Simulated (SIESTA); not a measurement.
**SIESTA run on ZrC (I4mm, 2 atoms in the cell): self-consistent single point**

Computed with GGA PBE, numerical atomic orbitals TZP, PseudoDojo PBE standard norm-conserving potentials (rewritten from UPF to PSML) run with SIESTA.

This input was run:

```
# files in the folder: Zr.psml C.psml (PseudoDojo PBE standard)
SystemName  ZrC
SystemLabel ZrC

NumberOfAtoms                2
NumberOfSpecies              2
%block ChemicalSpeciesLabel
  1 40 Zr
  2 6 C
%endblock ChemicalSpeciesLabel
LatticeConstant              1.0 Ang
%block LatticeVectors
     0.000000000    2.357050000    2.357050000
     2.357050000    0.000000000    2.357050000
     2.357050000    2.357050000    0.000000000
%endblock LatticeVectors
AtomicCoordinatesFormat      ScaledCartesian
%block AtomicCoordinatesAndAtomicSpecies
    -0.000000000   -0.000000000    0.049997745  1
     2.357050000    2.357050000    2.357050000  2
%endblock AtomicCoordinatesAndAtomicSpecies

XC.functional                GGA
XC.authors                   PBE
PAO.BasisSize                TZP
PAO.EnergyShift              0.01 Ry
MeshCutoff                   300 Ry
%block kgrid.MonkhorstPack
    6   0   0  0.0
    0   6   0  0.0
    0   0   6  0.0
%endblock kgrid.MonkhorstPack
OccupationFunction           FD
ElectronicTemperature        0.1 eV

MaxSCFIterations             150
SCF.Mixer.Method             Pulay
SCF.Mixer.Weight             0.25
SCF.Mixer.History            8
SCF.DM.Tolerance             1.0E-05
Diag.ParallelOverK           true
WriteForces                  true
Charge.Mulliken              end
```

Output, abridged:

```
reinit: Reading from file input.fdf

reinit: System Name: ZrC
reinit: System Label: ZrC

coor:   Atomic-coordinates input format  =     Cartesian coordinates
coor:                                          (in units of alat)

siesta: Atomic coordinates (Bohr) and species
siesta:     -0.00000  -0.00000   0.09448  1        1
siesta:      4.45418   4.45418   4.45418  2        2

siesta: System type = bulk

initatomlists: Number of atoms, orbitals, and projectors:      2    42    26

siesta: ******************** Simulation parameters ****************************
redata: Spin configuration                          = none
redata: Time-Reversal Symmetry                      = T
redata: Number of Atomic Species                    =        2
redata: Mesh Cutoff                                 =   300.0000 Ry
redata: Net charge of the system                    =     0.0000 |e|
redata: Min. number of SCF Iter                     =        0
redata: Max. number of SCF Iter                     =      150
redata: SCF convergence failure will abort job
redata: SCF mix quantity                            = Hamiltonian
redata: Mix DM or H after convergence               =   F
redata: Recompute H after scf cycle                 =   F
redata: Mix DM in first SCF step                    =   T
redata: No kicks to SCF
redata: DM Mixing Weight for Kicks                  =     0.5000
redata: Require Harris convergence for SCF          =   F
redata: Harris energy tolerance for SCF             =     0.000100 eV
redata: Require DM convergence for SCF              =   T
redata: DM tolerance for SCF                        =     0.000010
redata: Require EDM convergence for SCF             =   F
redata: EDM tolerance for SCF                       =     0.001000 eV
redata: Require H convergence for SCF               =   T
redata: Hamiltonian tolerance for SCF               =     0.001000 eV
   [... lines left out ...]
diag: Parallel distribution                         =     1 x     1
diag: Used triangular part                          = Lower
diag: Absolute tolerance                            =  0.100E-15
diag: Orthogonalization factor                      =  0.100E-05
diag: Memory factor                                 =  1.0000

superc: Internal auxiliary supercell:     7 x     7 x     7  =     343
superc: Number of atoms, orbitals, and projectors:    686  14406   8918

                        Single-point calculation

superc: Internal auxiliary supercell:     7 x     7 x     7  =     343
superc: Number of atoms, orbitals, and projectors:    686  14406   8918

outcell: Unit cell vectors (Ang):
        0.000000    2.357050    2.357050
        2.357050    0.000000    2.357050
        2.357050    2.357050    0.000000

outcell: Cell vector modules (Ang)   :    3.333372    3.333372    3.333372
outcell: Cell angles (23,13,12) (deg):     60.0000     60.0000     60.0000
outcell: Cell volume (Ang**3)        :     26.1901
new_DM -- step:     1
Initializing Density Matrix...

Attempting to read DM from file... Failed...
DM filled with atomic data:

InitMesh: MESH = 30 x 30 x 30 = 27000
InitMesh: Mesh cutoff (required, used) =   300.000   335.790 Ry

stepf: Fermi-Dirac step function
        iscf     Eharris(eV)        E_KS(eV)     FreeEng(eV)     dDmax    Ef(eV) dHmax(eV)
   scf:    1    -1522.041145    -1537.923855    -1537.930265  1.658879 -6.925401  7.913913
   scf:    2    -1544.144141    -1542.293845    -1542.304697  0.199651 -6.087555  1.694912
   scf:    3    -1542.406745    -1542.373492    -1542.385416  0.038232 -6.065401  0.644015
   scf:    4    -1542.396552    -1542.386832    -1542.398555  0.034674 -6.181513  0.087211
   scf:    5    -1542.387020    -1542.387023    -1542.398815  0.004493 -6.187855  0.011467
   scf:    6    -1542.387069    -1542.387050    -1542.398824  0.001256 -6.187956  0.004902
   scf:    7    -1542.387017    -1542.387036    -1542.398823  0.000334 -6.187233  0.005052
   scf:    8    -1542.387053    -1542.387045    -1542.398825  0.000170 -6.187538  0.000236
   scf:    9    -1542.387045    -1542.387045    -1542.398825  0.000010 -6.187509  0.000277
SCF Convergence by DM+H criterion
max |DM_out - DM_in|         :     0.0000096422
max |H_out - H_in|      (eV) :     0.0002772782
SCF cycle converged after 9 iterations

Using DM_out to compute the final energy and forces

siesta: E_KS(eV) =            -1542.3870

siesta: E_KS - E_eggbox =     -1542.3870

siesta: Atomic forces (eV/Ang):
     1    0.000010    0.000010   -0.325025
     2   -0.000010   -0.000010    0.319839
   Tot   -0.000000   -0.000000   -0.005186
   Max    0.325025
   Res    0.186162    sqrt( Sum f_i^2 / 3N )
   Max    0.325025    constrained

Stress tensor Voigt[x,y,z,yz,xz,xy] (kbar):       16.94       16.94       13.12       -0.01       -0.01       -0.01
(Free)E + p*V (eV/cell)    -1542.6550
Target enthalpy (eV/cell)    -1542.3988

siesta: Program's energy decomposition (eV):
siesta: Ebs     =      -387.048703
siesta: Eions   =      2403.592462
siesta: Ena     =       535.825456
siesta: Ekin    =       498.182888
siesta: Enl     =       141.113038
siesta: Eso     =         0.000000
siesta: Edftu   =         0.000000
siesta: DEna    =        16.084401
siesta: DUscf   =         0.819553
siesta: DUext   =         0.000000
siesta: Ex      =      -305.423423
siesta: Ec      =       -25.396496
siesta: Exc     =      -330.819919
siesta: Eharris =     -1542.387045
siesta: Etot    =     -1542.387045
siesta: FreeEng =     -1542.398825

siesta: Atomic forces (eV/Ang):
siesta:      1    0.000010    0.000010   -0.325025
siesta:      2   -0.000010   -0.000010    0.319839
siesta: ----------------------------------------
siesta:    Tot   -0.000000   -0.000000   -0.005186

siesta: Stress tensor (static) (eV/Ang**3):
siesta:     0.010575   -0.000007   -0.000007
siesta:    -0.000007    0.010575   -0.000007
siesta:    -0.000007   -0.000007    0.008192

siesta: Cell volume =         26.190053 Ang**3

siesta: Pressure (static):
siesta:                Solid            Molecule  Units
siesta:          -0.00010652         -0.00020963  Ry/Bohr**3
siesta:          -0.00978044         -0.01924738  eV/Ang**3
siesta:         -15.66998866        -30.83770527  kBar

mulliken: Atomic and Orbital Populations:

Species: Zr
Atom  Qatom  Qorb
               4s      5s      5s      5s      4py     4pz     4px     5py
               5pz     5px     4dxy    4dyz    4dz2    4dxz    4dx2-y2 4dxy
               4dyz    4dz2    4dxz    4dx2-y2 4dxy    4dyz    4dz2    4dxz
               4dx2-y2
   1 11.355   1.796   0.279   0.046   0.226   1.887   1.887   1.887   0.359
              0.358   0.359   0.352   0.357   0.498   0.357   0.494   0.010

              0.011   0.109   0.011   0.107   0.034   0.032  -0.068   0.032

             -0.065

Species: C
Atom  Qatom  Qorb
               2s      2s      2s      2py     2pz     2px     2py     2pz
               2px     2py     2pz     2px     3Pdxy   3Pdyz   3Pdz2   3Pdxz
               3Pdx2-y2
   2  4.645   1.075  -0.238   0.600   0.600   0.604   0.600  -0.257  -0.258
             -0.257   0.686   0.686   0.686   0.019   0.019   0.031   0.019

              0.031

mulliken: Qtot =       16.000

Mulliken Atomic Populations:
Atom #   charge [q] valence [e]  Species
     1     0.644947   11.355053  Zr
     2    -0.644947    4.644947  C
 Total     0.000000
```

The run converged in 9 iterations.

The starting cell has typed, rounded lattice constants, without a prior relaxation at this level. Its lattice was rescaled by up to half a per cent. One atom was moved a little off its site on purpose. Values carry the incompleteness of an atom-centred basis.

Cost on one core of a shared machine: roughly 40 s.
